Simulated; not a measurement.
## Rock-salt NdN

These are LDA (plane waves, PAW) values and carry that method's errors.

Numerical settings: plane-wave cutoff 520 eV, 18×18×18 k mesh, Fermi–Dirac smearing 0.05 eV, spin-polarised with parallel moments, scalar-relativistic PAW data made under PBE.

Cell: measured lattice: a = b = c = 5.132 Å, α = β = γ = 90.00°.

```
Quantity                                          Result
-----------------------------------------------  -------
band gap                                            none
magnetic moment (largest site, within a sphere)  2.91 μB
```

Note: the magnetic order was assumed, not searched for or taken from measurement; the 4f shell is treated without U or exact exchange, so its levels and filling can be wrong; cell and atoms aren't relaxed at this level (pressure -14.9 GPa).

Moments are spin moments.

Spin–orbit coupling is not included.

Cost on a shared machine: around 50 core-seconds (rough).

The program is a quantum-chemistry and plane-wave code.
